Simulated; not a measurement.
## ScIr: thickness series

Take ScIr in the CsCl type structure (space group Pm-3m, No. 221; a = 3.189 Å) as the base. Axes: x, y, z lie along the cube axes.

Free-standing slabs (2 atom(s) a layer) normal to [110] with 15 Å of vacuum; in-plane cell held at bulk.

Calculations: unnamed code, PBEsol, PAW, cutoff 420 eV, without spin-orbit coupling.

Notes on the quantities. excess energy per area of both faces: slab less bulk energy over the cell's area: twice a surface energy; uncertain by up to 0.2 J/m²; layer's space group: with vacuum.

| change | excess energy per area of both faces | layer's space group | thickness between the outermost nuclei | shortest interatomic distance |
|---|---|---|---|---|
| base | – | – | – | 2.762 Å |
| 1 layer | – | Pmmm (No. 47) | – | 2.762 Å |
| 2 layers | 3.72 J/m² | Pmma (No. 51) | 2.34 Å | 2.656 Å |
| 3 layers | 4.2 J/m² | Pmmm (No. 47) | 4.62 Å | 2.665 Å |
| 4 layers | ? | Pmma (No. 51) | 6.90 Å | ? |
| 5 layers | 4.2 J/m² | Pmmm (No. 47) | 9.17 Å | 2.636 Å |
| 6 layers | 4.2 J/m² | Pmma (No. 51) | 11.43 Å | 2.629 Å |
| 7 layers | 4.2 J/m² | Pmmm (No. 47) | 13.68 Å | 2.625 Å |

Complete the table.


- 4 layers, excess energy per area of both faces: 4.1 J/m²
- 4 layers, shortest interatomic distance: 2.643 Å

The excess energy carries the mismatch between the slab's and the bulk's meshes. Whether these cells are dynamically stable was not tested. The final runs are not spin-polarised.
